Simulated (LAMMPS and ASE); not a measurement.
Interatomic potentials scored against PBE, large cores on Se, Te, I, Au, Hg on 5 thermal frames of Au (fcc), 32 atoms, from DFT MD at 300 K and 4 GPa (started from the crystal; by its diffusion the run was solid).

Reference: DFT, PBE, plane waves, the unnamed code's default PAW set, large cores on Se, Te, I, Au, Hg, run with the unnamed code on a 2x2x2 k-point mesh shifted by half a step, whose own sampling error enters the misses; rms force 0.37 eV/Å, static pressure 3.6 GPa, which carries the basis error of a finite cutoff. Potentials ran in LAMMPS and ASE. The MPtrj networks were trained on PBE and PBE+U, and their training set holds relaxations of crystals, many of these compositions among them. Potentials trained on another functional, or fitted to measurement, also carry the gap between that and the reference.

- SevenNet-0: SevenNet-0, trained on MPtrj
- CHGNet r2SCAN: CHGNet transfer-learned on r2SCAN data
- EAM-type universal-3 set of Foiles, Baskes and Daw: classical MD, LAMMPS pair style eam, the elements' _u3.eam files (universal-3 set of Foiles, Baskes and Daw)
- MEAM library.meam-Au: classical MD, LAMMPS pair style meam, file library.meam (library.meam-Au)
- fitted Lennard-Jones: Lennard-Jones 12-6 pair potential, with sigma and epsilon fitted to these very forces
- CHGNet 0.3.0: CHGNet 0.3.0, trained on MPtrj (PBE and PBE+U)
- EMT: effective-medium theory as shipped with ASE
- SevenNet-l3i5: SevenNet-l3i5, trained on MPtrj

```tsv
potential	force RMSE (eV/Å)	RMSE over rms force	force correlation	relative energy RMSE (meV/atom)	static pressure miss (GPa)
SevenNet-0	0.065	0.18	0.99	0.65	-0.1
CHGNet r2SCAN	0.26	0.71	(withheld)	1.6	-4.6
EAM-type universal-3 set of Foiles, Baskes and Daw	0.15	0.39	(withheld)	0.60	-10.5
MEAM library.meam-Au	0.40	1.07	0.76	8.7	-12.2
fitted Lennard-Jones	0.085	0.23	0.97	1.3	(withheld)
CHGNet 0.3.0	0.16	0.42	0.98	0.58	-0.5
EMT	0.19	0.52	0.96	0.58	(withheld)
SevenNet-l3i5	0.043	0.12	0.99	0.38	-0.4
```

Problem. Some entries are withheld; supply them.

Solution. 
- EAM-type universal-3 set of Foiles, Baskes and Daw, force correlation: 0.97
- EMT, static pressure miss (GPa): -11.9
- fitted Lennard-Jones, static pressure miss (GPa): +3.5
- CHGNet r2SCAN, force correlation: 0.91
